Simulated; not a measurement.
AlP under load (space group F-43m), PBE with spin-orbit coupling, rigid bands. Condition of this run: hydrostatic pressure of -1.4 GPa (compression positive) (the target of the relaxation). Band gap 1.61 eV, N_c = 1.78e19 cm⁻³ and N_v = 5.84e19 cm⁻³ at 300 K, conductivity masses of 0.347 mₑ (electrons) and 0.706 mₑ (holes). Take k_BT = 0.02585 eV.

Q: Find the intrinsic carrier density and the intrinsic Fermi level.

A: n_i = √(N_c N_v) exp(−E_g/2k_BT) = 3.22e19 × exp(−31.14) = 9.7e5 cm⁻³. The level lies (k_BT/2) ln(N_v/N_c) = 15 meV from mid-gap (positive towards the conduction band). Each 0.1 eV added to the gap lowers n_i by a factor of 6.9.

Q: A film of it is 3 nm thick. Estimate the confinement energies in an infinite well.

A: ħ²π²/(2m t²) = 0.376 eV·nm²/(m/mₑ × t²) gives 120 meV for electrons and 59.2 meV for holes, so the gap would widen to about 1.79 eV. Finite barriers and nonparabolic bands lower this, and with several valleys or bands the heaviest mass along the normal sets the lowest level, not this average.

Q: What built-in voltage has an abrupt junction with N_A = 1e16 and N_D = 1e17 cm⁻³, all dopants ionised?

A: V_bi = E_g/e − (k_BT/e) ln(N_c N_v/(N_A N_D)) = 1.61 − 0.02585 × 13.85 = 1.25 V, for the computed gap.

Rigid bands with the computed gap; masses take one relaxation time for all states. Geometry: cell and atoms relaxed with PBEsol.
